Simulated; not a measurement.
CO on the 1x1 (100) surface of monoclinic ZrO2 (cut with top plane 2 O), one in a 1x1 cell, started at the site 'bridge O-O (span 5.4 Å)'

Host crystal: monoclinic ZrO2, with a band gap (PBE, scalar-relativistic without spin-orbit coupling).

All values below come from PBE (plane waves to 420 eV, PAW).

Set-up: 26 atoms, 9.4 Å thick at the start under the adsorbate (thin: gaps and levels are the slab's own); mesh 4x4x1; 0.01 eV smearing; dipole correction on; 12 atoms held, the rest relaxed; no symmetry held; no spin, no spin-orbit, no U, no dispersion correction. At the end it is bonded to Zr. In PBE it is, or lies within 0.03 eV of, the lowest of the starts that converged.

```
Property                                                                                                                                                          Result
--------------------------------------------------------------------------------------  --------------------------------------------------------------------------------
adsorption energy against CO(g)                                                                                                                                 -0.46 eV
gap of the slab on its k-mesh                                                                                                                                    3.15 eV
highest filled level below the top vacuum level                                                                                                                  6.48 eV
change of the step from the bottom to the top vacuum level, against the clean slab                                                                              -0.78 eV
energy released by relaxation                                                                                                                                    0.24 eV
height of the binding atom over the mean of the host atoms within 0.3 Å of the top one                                                                           1.166 Å
nearest host atoms of the binding atom                                                                                            Zr at 2.56 Å, O at 2.89 Å, O at 3.00 Å
largest move of a host atom                                                                                                                                       0.11 Å
caution                                                                                 the clean host was not checked against rearrangement in a larger or rattled cell
note                                                                                                     in the relaxation the adsorbate left its starting site by 0.5 Å
cost                                                                                                                                       around 8 core-minutes (rough)
```

A negative adsorption energy means that the adsorbate is more stable on the surface than in its reference.
